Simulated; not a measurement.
A structure of monoclinic HfO2 strained to wurtzite GaN (strained as in a stack) off equilibrium:

```
CELL_PARAMETERS angstrom
      5.24310     0.00000     0.00000
      0.00000     5.57456     0.00000
      0.00000    -0.90220     5.02794
ATOMIC_POSITIONS crystal
  Hf 0.45712 0.70838 0.27574
  Hf 0.54288 0.29162 0.72426
  Hf 0.95712 0.79162 0.72426
  Hf 0.04288 0.20838 0.27574
  O  0.17143 0.84851 0.06710
  O  0.82857 0.15149 0.93290
  O  0.67143 0.65149 0.93290
  O  0.32857 0.34851 0.06710
  O  0.74280 0.97666 0.44920
  O  0.25720 0.02334 0.55080
  O  0.24280 0.52334 0.55080
  O  0.75720 0.47666 0.44920
```

Calculation: PBE (plane waves to 420 eV, PAW). Spin–orbit coupling is left out. Its k-point mesh 5×5×6, Fermi–Dirac width 0.01 eV.

What forces act on the atoms (eV/Å, in the order given), and what is the pressure?


```json
[
 {"atom": "Hf1", "Fx": "-0.085", "Fy": "-0.005", "Fz": "0.119"},
 {"atom": "Hf2", "Fx": "0.085", "Fy": "0.005", "Fz": "-0.119"},
 {"atom": "Hf3", "Fx": "-0.085", "Fy": "0.005", "Fz": "-0.119"},
 {"atom": "Hf4", "Fx": "0.085", "Fy": "-0.005", "Fz": "0.119"},
 {"atom": "O5", "Fx": "0.006", "Fy": "0.152", "Fz": "-0.018"},
 {"atom": "O6", "Fx": "-0.006", "Fy": "-0.152", "Fz": "0.018"},
 {"atom": "O7", "Fx": "0.006", "Fy": "-0.152", "Fz": "0.018"},
 {"atom": "O8", "Fx": "-0.006", "Fy": "0.152", "Fz": "-0.018"},
 {"atom": "O9", "Fx": "-0.118", "Fy": "-0.168", "Fz": "-0.089"},
 {"atom": "O10", "Fx": "0.118", "Fy": "0.168", "Fz": "0.089"},
 {"atom": "O11", "Fx": "-0.118", "Fy": "0.168", "Fz": "0.089"},
 {"atom": "O12", "Fx": "0.118", "Fy": "-0.168", "Fz": "-0.089"}
]
```

Pressure: -6.82 GPa.
